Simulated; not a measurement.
```
CELL_PARAMETERS angstrom
      4.04891     4.12152     4.12152
      4.04891    -4.12664     4.12664
      4.04891    -4.12152    -4.12152
ATOMIC_POSITIONS crystal
  Au 0.00124 0.75261 0.75124
  Pt 0.24887 0.00000 0.75113
  Au 0.00097 0.49812 0.50090
  Au 0.50121 0.24758 0.75121
  Au 0.24879 0.75242 0.49879
  Au 0.75090 0.49812 0.75097
  Au 0.00121 0.24758 0.25121
  Au 0.49887 0.00000 0.50113
  Au 0.24903 0.50188 0.24910
  Au 0.75385 0.24739 0.50385
  Au 0.49615 0.75261 0.24615
  Pt 0.00113 0.00000 0.99887
  Au 0.24876 0.24739 0.99876
  Au 0.75113 0.00000 0.24887
  Au 0.49910 0.50188 0.99903
  Au 0.74879 0.75242 0.99879
```

Level of theory: r2SCAN (plane waves to 500 eV, PAW). Spin–orbit coupling is left out. Its k-point mesh 6×6×6, Fermi–Dirac width 0.05 eV.

**Question.** The cell above is already relaxed at this level. Work out from it the composition and order of the alloy, its volume per atom and its bond lengths.

**Answer.** A 16-atom cell of (Au,Pt) started in the face-centred cubic structure, site fractions Au 0.875, Pt 0.125, short-range order -0.05 among the nearest mixed sites of the first mixed sublattice (0 is random, a negative value favours unlike neighbours), space group Fmmm at the end, a quasi-random arrangement (SQS) repeated periodically.
- volume per atom = 17.22 Å³
- Au–Au bonds (within 1.22 times the sum of covalent radii) = 2.903 Å on average, from 2.876 to 2.949 (73)
- Au–Pt bonds (within 1.22 times the sum of covalent radii) = 2.884 Å on average, from 2.861 to 2.914 (22)
- Pt–Pt bonds (within 1.22 times the sum of covalent radii) = 2.888 Å on average, from 2.888 to 2.888 (1)
